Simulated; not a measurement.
A 46-atom cell of Mo vacancy + S vacancy in monolayer 1H MoS2, charge 0, off equilibrium (a step of a relaxation). Calculation: PBE, PAW (plane waves to 420 eV). 3×3×1 Γ-centred k-points, no spin polarisation. The relaxation began from host sites, with small random moves.

```
46
Lattice="12.739 0.000 0.000 -6.369 11.032 0.000 0.000 0.000 20.000" Properties=species:S:1:pos:R:3 pbc="T T T"
S      1.413     1.028     8.719
Mo    -1.536     4.597     9.996
S      0.039     3.695    11.530
S      0.015     3.770     8.398
Mo    -3.181     7.362    10.011
S     -1.584     6.447    11.561
S     -1.593     6.450     8.440
Mo    -4.730    10.102     9.926
S     -3.197     9.246    11.556
S     -3.192     9.169     8.409
Mo     3.220     1.812     9.924
S      4.726     0.908    11.564
S      4.800     0.945     8.409
Mo     1.569     4.600     9.975
S      3.147     3.592    11.541
S      3.191     3.676     8.426
Mo    -0.002     7.371     9.996
S      1.597     6.442    11.545
S      1.592     6.457     8.425
Mo    -1.615    10.131     9.988
S     -0.022     9.203    11.561
S     -0.011     9.201     8.427
Mo     6.365     1.835    10.020
S      7.967     0.908    11.566
S      7.946     0.914     8.446
Mo     4.778     4.587    10.014
S      6.381     3.676    11.576
S      6.381     3.675     8.455
Mo     3.191     7.350     9.991
S      4.769     6.433    11.572
S      4.788     6.420     8.438
Mo     1.573    10.108    10.000
S      3.170     9.176    11.553
S      3.166     9.187     8.434
Mo     9.585     1.796     9.987
S     11.160     0.854    11.543
S     11.095     0.884     8.437
Mo     7.992     4.576    10.010
S      9.610     3.648    11.555
S      9.592     3.659     8.437
Mo     6.371     7.347    10.013
S      7.971     6.423    11.569
S      7.966     6.420     8.454
Mo     4.767    10.126     9.998
S      6.432     9.252    11.545
S      6.372     9.189     8.437
```

**Question.** Which atoms (counted from 1) feel the largest forces, and how much energy is released by the end of this relaxation?

**Answer.** 
| atom | Fx | Fy | Fz | size (eV/Å) |
|---|---|---|---|---|
| S1 | -0.13 | 0.07 | 0.34 | 0.37 |
| Mo2 | -0.02 | 0.09 | -0.15 | 0.17 |
Relaxation lowers the energy by 0.078 eV.
